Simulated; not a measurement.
A 97-atom cell of H interstitial in 2H silicon carbide, charge −1, off equilibrium (a step of a relaxation). Level of theory: PBE, PAW (plane waves to 420 eV). 2×2×2 shifted k-points, no spin polarisation. The relaxation began from the geometry relaxed at the charge before, with small random moves. Other starts of this defect can end lower.

```
97
Lattice="9.277 0.000 0.000 0.000 10.712 0.000 0.000 0.000 10.148" Properties=species:S:1:pos:R:3 pbc="T T T"
Si    -0.025     1.803    -0.021
Si    -0.013     3.573     2.537
Si     1.552     0.902     2.529
Si     1.548     4.444    -0.003
C     -0.026     1.796     1.914
C     -0.013     3.583     4.441
C      1.543     0.896     4.435
C      1.535     4.466     1.910
Si    -0.018     1.796     5.068
Si    -0.016     3.577     7.620
Si     1.533     0.906     7.602
Si     1.532     4.473     5.083
C     -0.027     1.801     6.963
C     -0.013     3.579     9.511
C      1.516     0.916     9.470
C      1.534     4.461     6.989
Si     0.000     7.169     0.003
Si    -0.009     8.934     2.556
Si     1.533     6.251     2.535
Si     1.605     9.856     0.011
C     -0.015     7.145     1.913
C     -0.015     8.928     4.458
C      1.534     6.252     4.443
C      1.503     9.797     1.939
Si    -0.013     7.148     5.085
Si    -0.004     8.937     7.623
Si     1.535     6.249     7.617
Si     1.538     9.822     5.064
C     -0.006     7.151     6.990
C      0.036     8.958     9.546
C      1.529     6.233     9.522
C      1.538     9.823     6.968
Si     3.074     1.719    -0.003
Si     3.078     3.593     2.551
Si     4.617     0.895     2.530
Si     4.623     4.453     0.006
C      3.070     1.807     1.934
C      3.081     3.582     4.454
C      4.629     0.899     4.437
C      4.623     4.467     1.915
Si     3.079     1.789     5.062
Si     3.078     3.567     7.619
Si     4.637     0.905     7.586
Si     4.630     4.468     5.085
C      3.080     1.789     6.966
C      3.072     3.520     9.537
C      4.654     0.918     9.475
C      4.627     4.463     6.991
Si     3.077     7.121    -0.006
Si     3.087     8.937     2.518
Si     4.625     6.253     2.541
Si     4.565     9.858     0.004
C      3.080     7.130     1.903
C      3.083     8.926     4.443
C      4.632     6.253     4.445
C      4.639     9.796     1.933
Si     3.082     7.139     5.065
Si     3.081     8.915     7.587
Si     4.626     6.250     7.622
Si     4.627     9.822     5.065
C      3.081     7.130     6.964
C      3.074     8.887     9.475
C      4.632     6.236     9.524
C      4.625     9.823     6.966
Si     6.182     1.800    -0.006
Si     6.173     3.574     2.536
Si     7.722     0.902     2.529
Si     7.716     4.491     0.005
C      6.176     1.793     1.902
C      6.174     3.579     4.442
C      7.717     0.892     4.437
C      7.720     4.475     1.911
Si     6.177     1.791     5.062
Si     6.176     3.574     7.614
Si     7.721     0.905     7.613
Si     7.721     4.469     5.075
C      6.181     1.796     6.963
C      6.182     3.586     9.523
C      7.720     0.903     9.505
C      7.722     4.478     6.987
Si     6.162     7.170     0.006
Si     6.185     8.924     2.560
Si     7.720     6.256     2.538
Si     7.725     9.815     0.004
C      6.177     7.148     1.914
C      6.184     8.925     4.463
C      7.719     6.252     4.453
C      7.713     9.829     1.912
Si     6.174     7.144     5.090
Si     6.166     8.939     7.630
Si     7.720     6.261     7.622
Si     7.720     9.824     5.090
C      6.170     7.154     6.998
C      6.137     8.961     9.538
C      7.723     6.279     9.529
C      7.719     9.824     6.998
H      3.075     0.029     0.627
```

### Question
Which atoms (counted from 1) feel the largest forces, and how much energy is released by the end of this relaxation?

### Answer

```
atom     Fx     Fy     Fz  size (eV/Å)
----  -----  -----  -----  -----------
Si33   0.19  -1.04   0.75         1.30
Si52  -0.87   0.50   0.57         1.15
Si20   0.74   0.65   0.55         1.13
C46    0.31   0.85  -0.35         0.97
C15   -0.89   0.29  -0.06         0.94
C30   -0.68  -0.34  -0.46         0.89
```
Relaxation lowers the energy by 0.22 eV.
